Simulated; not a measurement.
Take Li in the bcc (W type) structure (space group Im-3m, No. 229; a = 3.435 Å; relaxed with 0.1 eV smearing) as the base.

(Cell as relaxed with PBE.)

Levels (PAW, earlier PAW set): PBE (420 eV, without spin-orbit coupling); r2SCAN (500 eV, without spin-orbit coupling).

Each level relaxes its own structure.

```csv
base,PBE,r2SCAN
volume per atom,20.26 Å³,21.00 Å³
lattice parameter a,3.435 Å,3.476 Å
band gap,zero,zero
```

Modification: every lattice vector is stretched by 5.60 %, atoms relaxed at fixed cell.

```json
[
 {"quantity": "energy relative to the base (free energy F)", "PBE": "+22 meV/atom", "r2SCAN": "+21 meV/atom"},
 {"quantity": "pressure", "PBE": "-1.7 GPa", "r2SCAN": "-1.6 GPa"}
]
```

PBE's energy relative to the base lies 0.6 meV/atom above r2SCAN's. Neither level is exact; r2SCAN is the comparison here, not a measurement.

The cells carry an imposed strain or load. Whether these cells are dynamically stable was not tested.
